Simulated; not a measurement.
Nb3Al, pressure series

The reference is Nb₃Al in the A15 (Cr3Si type) structure (space group Pm-3n, No. 223; a = 5.143 Å; a cell from a computed database, its experimental status unchecked).

Cell and atoms are relaxed at each pressure.

Calculations: DFT with PBEsol, PAW potentials and a 420 eV plane-wave cutoff, without spin-orbit coupling.

```json
[
 {"P (GPa)": "-2.02", "V (Å³/atom)": "17.216"},
 {"P (GPa)": "-1.02", "V (Å³/atom)": "17.112"},
 {"P (GPa)": "0.30", "V (Å³/atom)": "16.979"},
 {"P (GPa)": "0.70", "V (Å³/atom)": "16.940"},
 {"P (GPa)": "1.49", "V (Å³/atom)": "16.864"},
 {"P (GPa)": "3.00", "V (Å³/atom)": "16.723"},
 {"P (GPa)": "5.00", "V (Å³/atom)": "16.544"},
 {"P (GPa)": "7.50", "V (Å³/atom)": "16.334"},
 {"P (GPa)": "10.00", "V (Å³/atom)": "16.136"}
]
```

Q: Fit a third-order Birch–Murnaghan equation of state.

A: Least squares on P(V) = (3B₀/2)[(V₀/V)^(7/3) − (V₀/V)^(5/3)]·[1 + (3/4)(B₀′ − 4)((V₀/V)^(2/3) − 1)] gives V₀ = 17.01 Å³/atom, B₀ = 171 GPa and B₀′ = 4.0.

Load acts through the strain it causes; cell and atoms are relaxed under it. Whether these cells are dynamically stable was not tested. Competing high-pressure phases were not computed. All final runs are without spin polarisation. That suits A15 Nb3Al, a known superconductor without magnetic order.
